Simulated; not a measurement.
Consider interstitial P in silicon, charge state -1. The step: one P atom jumps by itself; the atom moves 1.26 Å along (0.00, -0.16, 0.16) of the unit cell; the moving atom starts with neighbours 2 Si at 2.18, 2 Si at 2.57 Å and ends with 2 Si at 2.18, 2 Si at 2.57 Å. DFT values are from the program (plane-wave PAW, 420 eV unless said) in a cell of 64 host sites, spin-restricted, static, with no finite-size correction. The charge state is imposed; whether it is stable for some Fermi level was not computed. Sites that were not tried may lie lower. For the PBE band: the saddle point's order was not checked, and it lies on a symmetry element of the cell, where a band can be held.

| Level | Forward barrier (eV) | Cost of the band or of the saddle's single point |
|---|---|---|
| CHGNet universal potential (has no charge state), its own band | 0.02 | - |
| PBE, a 2×2×2 k-point mesh shifted by half a step, band relaxed | 0.10 | roughly 70 core-minutes |
| PBE, a 3×3×3 k-point mesh shifted by half a step, same geometries | 0.10 | very roughly 7 core-minutes |
| r2SCAN at 500 eV, a 2×2×2 k-point mesh shifted by half a step, same geometries | (withheld) | very roughly 5 core-minutes |

Question: What belongs in the gaps?

Answer: 
- r2SCAN at 500 eV, a 2×2×2 k-point mesh shifted by half a step, same geometries, Forward barrier (eV): 0.13

The program is a first-principles code.
